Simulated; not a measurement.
Data:

```
CELL_PARAMETERS angstrom
      3.69795     0.00000     0.00000
      0.00000     3.69795     0.00000
      0.00000     0.00000    17.61485
ATOMIC_POSITIONS crystal
  S  0.25000 0.75000 0.41942
  Mg 0.75000 0.25000 0.43690
  S  0.75000 0.25000 0.58058
  Mg 0.25000 0.75000 0.56310
```

No spin polarisation.

Method: PBE/PAW, without spin-orbit coupling. Γ-centred 9×9×1 mesh, Fermi–Dirac width 0.05 eV. The cell is a slab with vacuum along z.

Task: Estimate the band gap.

Result: 3.20 eV.

Task: What is the computed smallest direct gap?

Result: 3.28 eV.

Task: Predict the gap character.

Result: Indirect, Γ–X (64 % along) → Γ.

Task: Estimate the layer's space group (with vacuum).

Result: P4/nmm (No. 129).

Stability against distortions was not tested. The cell was made from MgS in the rock salt structure (space group Fm-3m, No. 225) by this change: a free-standing slab of 2 layers (4 atoms, 2 a layer) is cut normal to the z axis, with 15 Å of vacuum and the in-plane cell held at bulk.
